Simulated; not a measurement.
# A computed series for hypothetical cubic perovskite TlPbF3: element substitutions

Consider TlPbF3 in the cubic perovskite structure (space group Pm-3m, No. 221; a = 4.777 Å; a hypothetical phase, not in the database extracts checked).

Each row replaces one element on all its sites; cell and atoms are relaxed.

The values are results of r2SCAN, spin-orbit coupling left out, not measurements.

```tsv
variant	band gap	lattice parameter a
base	1.85 eV	477.7 pm
Pb → Bi	zero	471.4 pm
F → Cl	1.99 eV	562.2 pm
Pb → Si	0.46 eV	433.5 pm
```

Spin-orbit coupling, missing from the scalar runs, can matter with Pb and Tl. Stability against distortions was not tested. As relaxed here, TlBiF3, TlPbCl3 and TlSiF3 are hypothetical phases, not in the database extracts checked. The Γ-centred k-meshes differ: 7 × 7 × 7 for TlPbF3 leaves out the zone corner R, where cubic lead halide perovskites usually have band edges, while 6 × 6 × 6 for TlPbCl3 and 8 × 8 × 8 for TlSiF3 include it, so small differences in gap against the base are uncertain. The final runs are not spin-polarised. An odd electron count without spin: TlBiF3. Many cubic perovskites are stable only at high temperature; tilts and polar distortions were not tested.
